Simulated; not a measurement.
SnS2, response to strain

Base system: SnS₂ in the CdI2 type structure (space group P-3m1, No. 164; a = 3.6260 Å, c = 5.5735 Å; layered, stacked along the Cartesian z axis). Axes: x lies along a and z along c of the hexagonal cell.

Strains are applied to the cell and any free atomic positions relax; under biaxial strain the out-of-plane vector relaxes too.

Computed with PBEsol-D3(BJ) (PAW; 420 eV plane waves; no SOC), earlier PAW set.

Notes on the quantities. electron mass: principal values.

```tsv
variant	electron mass	shortest interatomic distance	width of the top valence band
base	0.22, 0.31, 0.74 mₑ (off the special points)	2.560 Å	2.13 eV
biaxial strain −4.92 %, plane normal [001], relaxed out of plane	0.20, 0.31, 0.63 mₑ (off the special points)	2.516 Å	2.27 eV
biaxial strain −4.91 %, plane normal [001], relaxed out of plane	0.20, 0.31, 0.63 mₑ (off the special points)	2.516 Å	2.27 eV
biaxial strain −2.67 %, plane normal [001], relaxed out of plane	0.21, 0.32, 0.67 mₑ (off the special points)	2.535 Å	2.01 eV
biaxial strain +0.57 %, plane normal [001], relaxed out of plane	0.22, 0.30, 0.76 mₑ (off the special points)	2.566 Å	2.16 eV
biaxial strain +1.06 %, plane normal [001], relaxed out of plane	0.22, 0.30, 0.79 mₑ (off the special points)	[?]	[?]
isotropic strain −0.67 %	0.21, 0.28, 0.73 mₑ (off the special points)	2.552 Å	2.26 eV
isotropic strain +0.35 %	0.22, 0.32, 0.74 mₑ (off the special points)	2.564 Å	2.06 eV
uniaxial strain ε_zz = +3.53 %	0.22, 0.42, 0.71 mₑ (off the special points)	2.563 Å	1.70 eV
```

Task: Some entries are withheld; estimate them.

Result: 
- biaxial strain +1.06 %, plane normal [001], relaxed out of plane, shortest interatomic distance: 2.570 Å
- biaxial strain +1.06 %, plane normal [001], relaxed out of plane, width of the top valence band: 2.20 eV

The levels and masses belong to the bands next to the band gap. Effective masses come from finite differences of ±0.01 Å⁻¹ around the lowest sampled k-point (11×11×6 mesh and symmetry lines), which can lie beside the true band minimum, so small changes in them may be due to the sampling. Stability against distortions was not tested.
